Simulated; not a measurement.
Functionals compared on the (110) surface of rock-salt PbTe in its 1x1 cell (cut with top plane Pb + Te, bottom plane Pb + Te), outermost plane spacing 2.32 Å in the ideal cut, in the program (plane waves, PAW). The structure was relaxed with PBE; the other rows are single points on it, each with its references at the same level. Cutoff 420 eV (500 eV for r2SCAN). HSE06 used the coarser mesh 4x3x1.

Set-up: 12 atoms, Pb6Te6, 11.6 Å thick at the start; mesh 6x4x1; 0.025 eV smearing; dipole correction on; all atoms relaxed; start symmetry kept, larger cells not searched; no spin, no spin-orbit, no U. These notes are the PBE run's.

A dash marks a value that is undefined for that row or was read on another mesh.

| functional | surface energy (J/m²) | gap of the slab on its k-mesh (eV) | highest filled level below the top vacuum level (eV) | rough cost of the single point |
|---|---|---|---|---|
| PBE | 0.24 | 0.93 | 4.78 | – |
| LDA | 0.41 | 0.85 | 5.03 | roughly 2.1 core-minutes |
| PBEsol | ? | ? | ? | around 2.1 core-minutes (rough) |
| RPBE | 0.12 | 0.99 | 4.68 | very roughly 120 core-seconds |
| r2SCAN | 0.29 | 1.19 | 4.96 | about 4 core-minutes (a rough figure) |
| HSE06 | 0.28 | – | – | around 26 core-minutes (rough) |

Fill in the missing entries.


- PBEsol, surface energy (J/m²): 0.34
- PBEsol, gap of the slab on its k-mesh (eV): 0.89
- PBEsol, highest filled level below the top vacuum level (eV): 4.84

The program is a code for electronic structure.
